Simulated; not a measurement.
Partial pair distribution functions of a relaxed model of amorphous Al₃₀O₃₃N₈, broadened by 0.06 Å; density 3.00 g/cm³. All values below come from PBE, scalar-relativistic without spin-orbit coupling (plane waves to 420 eV, PAW).

It comes from a melt-quench run on a machine-learned potential (CHGNet), relaxed afterwards by DFT. O and N atoms were pushed apart under 1.9 Å during the dynamics, to hinder bonds among them. The hot cell started wider than the set density and was brought back towards it in steps. It is the lowest in DFT energy of 2 quenches. It is a model cell: composition and starting density were chosen by hand, and all elements were melted together. No dispersion term was used. A short ab initio anneal came between quench and relaxation. Its density started from a set value of 3.00 and ended at 3.00 g/cm³. Cooling (nominally 290 K/ps over its main leg) ran many orders faster than in experiment, which tends to leave more defects and strain. One small periodic cell is one sample of the glass; other quenches scatter about these values. The volume was held where the preparation left it and the shape relaxed, at a PBE pressure of 1.7 GPa. Stress components on the final sampling reach 1.7 GPa.

```csv
r (Å),g Al-O,g Al-N,g Al-Al,g O-O
1.50,0.00,0.00,0.00,0.00
1.60,0.19,0.00,0.00,0.00
1.70,2.82,0.63,0.00,0.00
1.80,8.22,7.69,0.00,0.00
1.90,5.60,10.81,0.00,0.00
2.00,1.40,3.59,0.00,0.00
2.10,0.46,0.52,0.00,0.00
2.20,0.33,0.07,0.00,0.00
2.30,0.07,0.33,0.00,0.16
2.40,0.00,0.11,0.04,0.75
2.50,0.02,0.00,0.56,1.34
2.60,0.10,0.00,1.13,1.89
2.70,0.17,0.00,1.37,2.50
2.80,0.17,0.09,1.16,3.07
2.90,0.28,0.20,1.79,2.70
3.00,0.40,0.03,2.44,2.08
3.10,0.58,0.05,2.11,1.29
3.20,0.91,0.37,2.54,1.18
3.30,1.08,0.43,2.39,0.99
3.40,1.25,0.78,1.73,0.92
3.50,1.25,1.40,1.02,0.48
3.60,1.22,0.86,0.89,0.47
3.70,1.11,0.79,0.52,0.48
3.80,1.04,1.36,0.38,0.57
3.90,1.00,1.42,0.37,0.52
4.00,1.30,1.38,0.41,0.52
4.10,1.33,1.29,0.49,0.68
4.20,1.56,1.29,0.36,0.61
4.30,1.69,1.68,0.64,0.72
4.40,1.35,1.62,0.93,0.87
4.50,1.38,1.36,0.84,0.74
4.60,1.18,1.35,0.81,0.90
```

Within 2.34 Å each Al has 3.37 O neighbours on average.
